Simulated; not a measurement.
Base system: Pd in the fcc (Cu type) structure (space group Fm-3m, No. 225; a = 3.9455 Å; relaxed with 0.1 eV smearing). Axes: x, y, z lie along the cube axes.

Computed with an electronic-structure code, PBE, PAW, cutoff 420 eV, spin-orbit coupling left out.

Strains are applied to the cell and any free atomic positions relax; under biaxial strain the out-of-plane vector relaxes too; under stress the whole cell relaxes.

One change was made to it. Results:

```tsv
quantity	base	after
band gap	zero	zero
energy relative to the base (free energy F)	0 meV/atom	+0.6 meV/atom
shortest interatomic distance	2.790 Å	2.775 Å
```

### Question
Name the change that was made.
(A) biaxial strain +0.90 %, plane normal [001], relaxed out of plane
(B) uniaxial stress, 1 GPa tension along z
(C) uniaxial strain ε_xx = −2.78 %

### Answer
B, uniaxial stress, 1 GPa tension along z. For comparison, the shortest interatomic distance in the other runs: uniaxial strain ε_xx = −2.78 % gives 2.751 Å; biaxial strain +0.90 %, plane normal [001], relaxed out of plane gives 2.784 Å.

Beyond what the load breaks, stability against distortions was not tested. All final runs are without spin polarisation.
